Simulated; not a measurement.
Structure of bulk hexagonal BN (AA'), O on a N site (periodic cell): The frame is taken from a snapshot of dynamics held at 500 K (mean kinetic temperature of the stretch 528 K), run with the CHGNet potential and a short-range wall. The name is that of the starting crystal, which the dynamics can distort; the cell is held at a set size, with the layers much further apart than in real hexagonal BN (PBE without a dispersion correction hardly binds them), and any defect was built in by hand and is neutral. The stretch lasted under a few ps.

```xyz
64
Lattice="10.1359 0.0000 0.0000 0.0000 8.7779 0.0000 0.0000 0.0000 8.4192" Properties=species:S:1:pos:R:3 pbc="T T T"
B      0.0782     1.5638     1.9694
B      1.3279     0.7200     6.5407
N      0.0204     1.4259     6.3659
N      1.3132     0.8003     1.9514
B      1.3000     3.7045     2.2247
B     10.1207     2.9995     6.3821
N      1.2266     3.6135     6.3057
N      0.0461     3.0233     2.0895
B     10.1017     6.0098     2.1428
B      1.2328     5.1038     6.1796
N     10.0931     5.8310     6.3908
O      1.2307     5.2115     2.1557
B      1.3640     8.1179     1.9737
B     10.0260     7.2961     6.3691
N      1.2654     7.9822     6.4177
N      0.0628     7.3992     2.0831
B      2.4559     1.5522     1.9278
B      3.7818     0.7414     6.4572
N      2.5632     1.4782     6.6108
N      3.7215     0.7381     1.9086
B      3.8965     3.6333     2.0219
B      2.5581     2.9378     6.3802
N      3.8274     3.6599     6.3731
N      2.4799     3.0242     2.0531
B      2.5393     5.8501     2.1068
B      3.8194     5.1132     6.2582
N      2.5237     5.8071     6.1836
N      3.8537     5.0826     2.0143
B      3.7768     8.0240     2.0116
B      2.5447     7.3123     6.3042
N      3.8208     8.0706     6.4402
N      2.5372     7.2686     2.0657
B      5.0260     1.4535     2.0771
B      6.2632     0.6533     6.2248
N      5.0249     1.4728     6.1585
N      6.2980     0.7975     2.1270
B      6.4507     3.5456     2.0376
B      5.0499     2.9985     6.1128
N      6.2937     3.5732     6.3593
N      5.0928     2.8455     1.9933
B      5.0869     5.8277     2.0238
B      6.3782     5.0235     6.2239
N      5.0343     5.8243     6.1100
N      6.4353     5.0013     1.9516
B      6.3365     8.0356     2.1646
B      5.0189     7.3030     6.4072
N      6.3421     8.0015     6.4070
N      5.0696     7.2633     2.1890
B      7.6615     1.5375     2.1746
B      8.8426     0.7291     6.3696
N      7.5493     1.3912     6.3744
N      8.9416     0.8203     2.0551
B      8.9077     3.7010     2.2571
B      7.5581     2.8282     6.3721
N      8.8199     3.5918     6.1807
N      7.7426     2.8979     2.4605
B      7.5492     5.8387     2.2454
B      8.7772     5.0635     6.3040
N      7.5944     5.7986     6.2020
N      8.8551     5.2023     2.1869
B      8.8484     8.1355     2.2505
B      7.6795     7.3242     6.2113
N      8.7871     8.0670     6.3723
N      7.5668     7.2878     2.1554
```

Method: PBE, scalar-relativistic without spin-orbit coupling (plane waves to 420 eV, PAW). Sampling: a 2×2×2 Γ-centred mesh; Fermi-Dirac width 0.02 eV; collinear spin, started from a total moment of 1 μB (at the end a net moment of 0.7 μB).

**Question.** What static pressure (without the ions' kinetic part) does the frame have on this sampling and cutoff?

**Answer.** -4.94 GPa

**Question.** What forces act on the atoms?

**Answer.** 
| atom | Fx | Fy | Fz |
|---|---|---|---|
| B1 | -1.22 | -0.72 | 0.60 |
| B2 | -2.19 | -0.73 | -0.99 |
| N3 | -0.52 | 1.20 | 1.03 |
| N4 | -2.14 | -1.16 | -0.23 |
| B5 | -1.91 | 0.89 | -0.65 |
| B6 | -1.11 | -4.51 | -0.99 |
| N7 | 2.49 | 2.36 | -0.25 |
| N8 | 0.02 | -0.36 | 0.23 |
| B9 | -1.10 | -1.57 | -0.27 |
| B10 | 0.22 | 0.11 | 1.49 |
| N11 | -0.95 | -0.55 | -0.99 |
| O12 | 0.55 | -1.17 | 0.16 |
| B13 | -1.85 | -0.34 | 0.61 |
| B14 | 2.95 | -0.01 | 0.33 |
| N15 | -0.87 | 1.58 | 0.06 |
| N16 | -1.43 | 0.94 | 0.60 |
| B17 | 3.48 | 0.21 | 0.25 |
| B18 | 1.50 | 0.61 | -0.74 |
| N19 | -0.71 | 0.25 | -0.54 |
| N20 | 1.26 | -0.04 | 0.69 |
| B21 | -2.10 | 0.37 | -0.27 |
| B22 | -0.88 | -0.57 | 0.75 |
| N23 | -1.69 | 0.62 | -1.17 |
| N24 | 3.76 | -1.29 | -0.13 |
| B25 | 2.00 | 0.09 | -0.18 |
| B26 | -1.34 | -0.22 | -0.54 |
| N27 | 0.05 | 1.17 | 0.12 |
| N28 | -1.72 | 0.52 | 0.22 |
| B29 | 0.90 | 0.63 | 0.54 |
| B30 | -0.43 | -1.13 | 0.59 |
| N31 | -1.72 | -1.07 | 0.11 |
| N32 | 0.25 | 0.97 | -0.56 |
| B33 | -0.48 | -1.89 | -0.78 |
| B34 | 0.53 | 1.39 | 1.21 |
| N35 | 0.21 | -0.36 | -0.03 |
| N36 | 2.36 | -2.40 | 0.32 |
| B37 | -1.03 | 0.80 | 1.45 |
| B38 | -0.62 | -4.15 | 2.20 |
| N39 | 2.40 | 2.16 | -0.86 |
| N40 | 1.17 | 2.82 | 0.16 |
| B41 | 1.35 | -1.15 | 0.19 |
| B42 | -2.46 | 1.89 | -0.07 |
| N43 | 2.12 | 0.41 | 1.43 |
| N44 | -3.09 | 1.53 | 0.74 |
| B45 | -0.84 | 1.33 | -0.27 |
| B46 | 2.32 | -1.04 | -1.65 |
| N47 | -0.76 | -0.59 | -1.06 |
| N48 | -0.16 | 1.46 | -0.91 |
| B49 | -0.58 | -2.97 | 0.32 |
| B50 | 0.75 | 0.77 | 0.09 |
| N51 | 0.21 | 0.51 | -0.50 |
| N52 | -1.42 | -1.18 | 0.50 |
| B53 | 0.97 | 1.31 | 0.08 |
| B54 | 0.29 | 0.39 | -1.06 |
| N55 | -0.46 | 0.97 | 1.59 |
| N56 | -2.95 | 2.23 | -1.80 |
| B57 | 1.74 | 0.06 | -1.65 |
| B58 | 2.83 | -0.41 | -0.58 |
| N59 | -0.50 | 1.41 | 0.07 |
| N60 | 1.79 | -1.07 | 0.85 |
| B61 | 1.25 | -0.98 | -1.99 |
| B62 | -5.85 | -2.38 | 1.37 |
| N63 | 4.21 | -0.11 | -0.41 |
| N64 | 1.14 | 2.16 | 1.17 |
(forces in eV/Å)
